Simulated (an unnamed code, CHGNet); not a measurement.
For 1T (CdI2-type) CaI2, the machine-learned potential CHGNet-r²SCAN (trained on r²SCAN data) gives:

```
Item                              Value
------------------------------  -------
equilibrium lattice constant a  4.612 Å
lattice parameter c             7.156 Å
```

**Question.** What does r²SCAN (unnamed code, PAW) give for the same quantities?

**Answer.** 
- lattice constant a: 4.518 Å (decreases by 2.0 %)
- lattice parameter c: 7.249 Å (increases by 1.3 %)

Changes are worked out from the printed values.

Unless a cell is named, each level is at its own relaxed cell (CHGNet-r²SCAN 43.94, r²SCAN 42.72 Å³/atom).

Caveats: the cell comes from a level without a dispersion term, which matters for the spacing of layers, chains or molecules (r²SCAN). The unnamed code's density-functional and Hartree–Fock values are scalar-relativistic unless marked +SOC, with PAW data made under PBE.
